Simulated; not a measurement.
Take BAsO₄ (space group I-4, No. 82; a = 4.5107 Å, c = 6.7987 Å) as the base. Axes: x, y, z lie along a, b, c of the conventional cell.

Perturbation: tensor shear ε_xz = +0.73 % (engineering shear γ = 0.0146); the atoms relax in the strained cell.

Levels (PAW): PBEsol (420 eV, scalar-relativistic without spin-orbit coupling); r2SCAN (500 eV, without spin-orbit coupling); HSE06 (420 eV, scalar-relativistic without spin-orbit coupling).

At the geometry relaxed with PBEsol, these levels gave the following band gaps, in shuffled order: (a) 5.30 eV, (b) 6.64 eV, (c) 4.58 eV.

Question: Match each gap to its level.

Answer: (a) r2SCAN; (b) HSE06; (c) PBEsol.

Single points use the geometry relaxed with PBEsol. The hybrid gap comes from the SCF mesh plus the semilocal run's edge points and a few special points and is an upper bound. Whether these cells are dynamically stable was not tested.
